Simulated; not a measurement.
Starting structure for a constructed model of the (111)A surface of 3C silicon carbide, Si-terminated, (√3x√3)R30° C adatom at H3 (bottom of the slab: 3 H on 3 bottom sites).

```yaml
crystal:
  lattice:
    - [4.64569, 2.68219, 0.00000]
    - [-4.64569, 2.68219, 0.00000]
    - [0.00000, 0.00000, 26.50000]
  atoms:
    - { symbol: C, position: [0.00000, 0.00000, 0.34938] }
    - { symbol: C, position: [0.33333, 0.66667, 0.34938] }
    - { symbol: C, position: [0.66667, 0.33333, 0.34938] }
    - { symbol: Si, position: [0.00000, 0.33333, 0.37323] }
    - { symbol: Si, position: [0.33333, 0.00000, 0.37323] }
    - { symbol: Si, position: [0.66667, 0.66667, 0.37323] }
    - { symbol: C, position: [0.00000, 0.33333, 0.44480] }
    - { symbol: C, position: [0.33333, 0.00000, 0.44480] }
    - { symbol: C, position: [0.66667, 0.66667, 0.44480] }
    - { symbol: Si, position: [0.00000, 0.66667, 0.46866] }
    - { symbol: Si, position: [0.33333, 0.33333, 0.46866] }
    - { symbol: Si, position: [0.66667, 0.00000, 0.46866] }
    - { symbol: C, position: [0.00000, 0.66667, 0.54023] }
    - { symbol: C, position: [0.33333, 0.33333, 0.54023] }
    - { symbol: C, position: [0.66667, 0.00000, 0.54023] }
    - { symbol: Si, position: [0.00000, 0.00000, 0.56409] }
    - { symbol: Si, position: [0.33333, 0.66667, 0.56409] }
    - { symbol: Si, position: [0.66667, 0.33333, 0.56409] }
    - { symbol: C, position: [0.00000, 0.00000, 0.63566] }
    - { symbol: C, position: [0.33333, 0.66667, 0.63566] }
    - { symbol: C, position: [0.66667, 0.33333, 0.63566] }
    - { symbol: Si, position: [0.00000, 0.33333, 0.65951] }
    - { symbol: Si, position: [0.33333, 0.00000, 0.65951] }
    - { symbol: Si, position: [0.66667, 0.66667, 0.65951] }
    - { symbol: H, position: [0.00000, 0.00000, 0.30674] }
    - { symbol: H, position: [0.33333, 0.66667, 0.30674] }
    - { symbol: H, position: [0.66667, 0.33333, 0.30674] }
    - { symbol: C, position: [0.00000, 0.66667, 0.69326] }
```

Calculation: PBE (plane waves to 420 eV, PAW).

Set-up: 28 atoms, 10.2 Å thick at the start with caps and adatoms (thin: gaps and levels are the slab's own); mesh 6x6x1; 0.025 eV smearing; dipole correction on; 6 atoms held, the rest relaxed; held to the start's symmetry, so lower structures may exist; spin-polarised, no spin-orbit, no U. Held atoms (counted from 1): 1, 2, 3, 4, 5, 6.

### Question
Which atoms move most when this structure relaxes, how far, and what energy is gained?

### Answer
the energy falls by 1.28 eV. In PBE it lies 0.05 eV a 1x1 cell over the lowest computed structure of the same composition ((√3x√3)R30° C adatom at T4). Moves over a fifth of the largest (Å, atoms counted from 1):

```csv
atom,Δx,Δy,Δz
C28,0.00,0.00,0.30
Si22,-0.14,0.08,0.00
Si23,0.00,-0.17,0.00
Si24,0.14,0.08,0.00
C19,-0.09,0.05,-0.01
C20,0.09,0.05,-0.01
C21,0.00,-0.11,-0.01
```

Path of the relaxation:

```json
[
 {"step": "1", "E − E_final (eV)": "1.275"},
 {"step": "2", "E − E_final (eV)": "0.231"},
 {"step": "3", "E − E_final (eV)": "0.087"},
 {"step": "4", "E − E_final (eV)": "0.008"},
 {"step": "5", "E − E_final (eV)": "0.000"},
 {"step": "6", "E − E_final (eV)": "0.000"},
 {"step": "7", "E − E_final (eV)": "0.000"}
]
```
